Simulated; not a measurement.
A 145-atom cell of H interstitial started at a bond centre in 6H silicon carbide, charge −1, off equilibrium (a step of a relaxation). Level of theory: PBE, PAW (plane waves to 420 eV). 2×2×1 shifted k-points, no spin polarisation. The relaxation began from the geometry relaxed at this charge on fewer k-points. Other starts of this defect can end lower.

```
145
Lattice="9.285 0.000 0.000 0.000 10.721 0.000 0.000 0.000 15.186" Properties=species:S:1:pos:R:3 pbc="T T T"
Si    -0.047     0.010     7.481
Si    -0.010     0.004    15.188
Si    -0.020     1.797     2.530
Si    -0.003     1.794    12.665
Si    -0.011     3.578     5.059
Si     0.011     3.566    10.123
Si     1.533     0.915     5.046
Si     1.606     0.914    10.180
Si     1.536     2.688     7.575
Si     1.539     2.683    15.189
Si     1.532     4.479     2.535
Si     1.547     4.464    12.656
C     -0.018     0.010     1.901
C      0.122    -0.085     9.469
C     -0.017     1.796     4.419
C     -0.009     1.793    14.556
C     -0.011     3.585     6.956
C      0.001     3.572    12.020
C      1.522     0.911     6.937
C      1.551     0.901    12.052
C      1.529     2.691     1.902
C      1.560     2.675     9.492
C      1.534     4.476     4.429
C      1.542     4.468    14.552
Si    -0.009     5.367     7.588
Si    -0.008     5.360    15.189
Si    -0.015     7.155     2.532
Si    -0.003     7.140    12.668
Si    -0.021     8.930     5.049
Si     0.003     8.887    10.159
Si     1.533     6.265     5.058
Si     1.555     6.240    10.129
Si     1.534     8.074     7.594
Si     1.539     8.045    15.189
Si     1.530     9.842     2.535
Si     1.548     9.822    12.653
C     -0.017     5.367     1.903
C      0.004     5.353     9.499
C     -0.015     7.149     4.423
C     -0.007     7.148    14.559
C     -0.029     8.932     6.936
C     -0.005     8.927    12.040
C      1.534     6.268     6.959
C      1.545     6.250    12.032
C      1.532     8.052     1.904
C      1.553     8.016     9.504
C      1.531     9.837     4.430
C      1.540     9.832    14.551
Si     3.058    -0.006     7.598
Si     3.087     0.004    15.189
Si     3.079     1.798     2.532
Si     3.106     1.792    12.668
Si     3.079     3.578     5.061
Si     3.109     3.568    10.124
Si     4.624     0.904     5.052
Si     4.673     0.886    10.129
Si     4.632     2.683     7.581
Si     4.634     2.688    15.192
Si     4.625     4.480     2.535
Si     4.645     4.466    12.650
C      3.077     0.010     1.902
C      3.126     0.002     9.511
C      3.082     1.797     4.423
C      3.092     1.792    14.558
C      3.085     3.583     6.959
C      3.097     3.572    12.023
C      4.614     0.897     6.952
C      4.649     0.895    12.029
C      4.621     2.697     1.900
C      4.655     2.670     9.494
C      4.627     4.477     4.431
C      4.637     4.473    14.548
Si     3.086     5.367     7.589
Si     3.087     5.363    15.188
Si     3.078     7.158     2.537
Si     3.094     7.148    12.658
Si     3.082     8.939     5.065
Si     3.096     8.930    10.128
Si     4.627     6.267     5.061
Si     4.646     6.249    10.125
Si     4.630     8.049     7.583
Si     4.634     8.045    15.188
Si     4.625     9.844     2.535
Si     4.641     9.826    12.655
C      3.078     5.372     1.902
C      3.102     5.353     9.499
C      3.080     7.155     4.430
C      3.088     7.151    14.553
C      3.084     8.938     6.957
C      3.095     8.934    12.024
C      4.633     6.258     6.959
C      4.641     6.254    12.024
C      4.626     8.052     1.904
C      4.647     8.037     9.494
C      4.626     9.835     4.428
C      4.635     9.830    14.551
Si     6.168     0.000     7.578
Si     6.178     0.007    15.188
Si     6.168     1.799     2.528
Si     6.195     1.788    12.660
Si     6.175     3.577     5.056
Si     6.198     3.558    10.123
Si     7.711     0.910     5.025
Si     7.739     0.894    10.135
Si     7.730     2.692     7.571
Si     7.725     2.685    15.190
Si     7.720     4.478     2.535
Si     7.737     4.464    12.653
C      6.169     0.013     1.899
C      6.221    -0.013     9.484
C      6.167     1.797     4.415
C      6.180     1.795    14.556
C      6.177     3.577     6.952
C      6.193     3.571    12.019
C      7.696     0.915     6.922
C      7.745     0.892    12.031
C      7.716     2.694     1.901
C      7.758     2.664     9.482
C      7.723     4.474     4.429
C      7.731     4.470    14.550
Si     6.181     5.360     7.588
Si     6.182     5.364    15.187
Si     6.175     7.158     2.535
Si     6.188     7.149    12.655
Si     6.174     8.939     5.060
Si     6.199     8.925    10.121
Si     7.724     6.264     5.058
Si     7.738     6.240    10.126
Si     7.722     8.047     7.580
Si     7.727     8.046    15.187
Si     7.719     9.844     2.531
Si     7.731     9.826    12.655
C      6.173     5.372     1.903
C      6.194     5.350     9.498
C      6.176     7.153     4.429
C      6.184     7.152    14.551
C      6.174     8.940     6.957
C      6.188     8.935    12.019
C      7.724     6.255     6.956
C      7.735     6.253    12.026
C      7.721     8.052     1.902
C      7.741     8.024     9.493
C      7.719     9.835     4.421
C      7.728     9.834    14.550
H      1.053    -0.508     8.732
```

Which atoms (counted from 1) feel the largest forces, and how much energy is released by the end of this relaxation?


```csv
atom,Fx,Fy,Fz,size (eV/Å)
C14,-0.61,0.75,-0.09,0.96
H145,0.63,-0.56,-0.28,0.89
Si1,0.23,-0.03,0.49,0.54
Si30,-0.05,-0.23,0.01,0.24
Si104,0.18,-0.13,0.07,0.23
Si49,-0.19,-0.06,0.11,0.23
```
Relaxation lowers the energy by 1.92 eV.
